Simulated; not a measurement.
The parent structure is InSb in the zinc blende structure (space group F-43m, No. 216).

```
InSb
1.0
    0.00000     3.27807     3.27807
    3.27807     0.00000     3.27807
    3.27807     3.27807     0.00000
In Sb
1 1
Direct
  0.00000   0.00000   0.00000
  0.25000   0.25000   0.25000
```

Cartesian axes are those of the cell as printed.

Level of theory: plane-wave PAW DFT at the r2SCAN level (unnamed code 500 eV), no SOC.

Strains are applied to the cell and any free atomic positions relax.

One change was made to it. Results:

The shortest interatomic distance rises by 0.005 Å to 2.844 Å; the pressure (mean of the normal stresses, compression positive) goes from zero to -0.2 GPa; the band gap is still zero.

Which of these changes matches the shifts?
A) uniaxial strain ε_zz = +3.00 %
B) uniaxial strain ε_zz = +2.00 %
C) uniaxial strain ε_zz = +1.50 %
D) uniaxial strain ε_zz = +2.50 %
E) uniaxial strain ε_zz = +0.50 %

E, uniaxial strain ε_zz = +0.50 %. For comparison, the shortest interatomic distance in the other runs: uniaxial strain ε_zz = +1.50 % gives 2.853 Å; uniaxial strain ε_zz = +3.00 % gives 2.868 Å; uniaxial strain ε_zz = +2.50 % gives 2.863 Å; uniaxial strain ε_zz = +2.00 % gives 2.858 Å.

Spin-orbit coupling, missing from the scalar runs, can matter with Sb. No phonon test of stability was made. All final runs are without spin polarisation. Gaps under 0.05 eV, about the width of the smearing, are given as zero. A zero or small gap of InSb can be the functional's error rather than a property of the material.
